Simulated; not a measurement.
LaWN3 under a change: W → Re

Take LaWN$_{3}$ (space group P4mm, No. 99; a = 3.934 Å, c = 4.136 Å; a cell from a computed database, its experimental status unchecked) as the base.

Perturbation: Re takes the place of W on all its sites; the structure is relaxed again.

Method: PBEsol, spin-orbit coupling left out. Settings: 12×12×12 k-points, 0.05 eV Fermi–Dirac smearing, for the changed cell.

```json
{
  "volume_per_atom": "12.06 Å³ (base 12.80 Å³)",
  "density": "10.11 g/cm³ (base 9.46 g/cm³)",
  "space_group": "Pm-3m (No. 221) (base P4mm (No. 99))",
  "shortest_interatomic_distance": "3.706 bohr (base 3.458 bohr)",
  "band_gap": "zero (base zero)"
}
```

No phonon test of stability was made. For LaReN3 in this form, whether it has been made was not checked. The final runs are not spin-polarised. An odd electron count without spin: LaReN3. A zero or small gap of LaWN3 can be the functional's error rather than a property of the material.
